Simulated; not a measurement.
Base system: InAs in the zinc blende structure (space group F-43m, No. 216; a = 6.0261 Å). Axes: x, y, z lie along the cube axes.

The values are results of LDA (PAW, no spin-orbit coupling), not measurements. At this level the base has no gap: at Γ the s-like conduction level lies below the threefold p-like valence top. Real InAs is a semiconductor with the s-like level above.

Base values:

```
Item        Value
--------  -------
Pressure  0.0 GPa
```

One thing is altered: a pure shear with ε_xy = ε_yx = 0.0171; the atoms relax in the strained cell.

**Question.** Estimate the effect on the valley order, energy relative to the base, pressure and largest internal atomic displacement.

**Answer.** The valley order (the lowest conduction-band minima on the path, energy above the VBM, named in the base's zone) comes out as Γ 0.04 eV (a p-like level that the shear splits off the valence top, not the s-like conduction valley of real InAs); L along [1-1-1] 0.59 eV; L along [111] 0.87 eV; X along [001] 1.23 eV; the energy grows by 3.8 meV/atom; the pressure (mean of the normal stresses, compression positive) remains 0.0 GPa; the largest internal atomic displacement amounts to 0.018 Å.

Whether these cells are dynamically stable was not tested. All final runs are without spin polarisation.
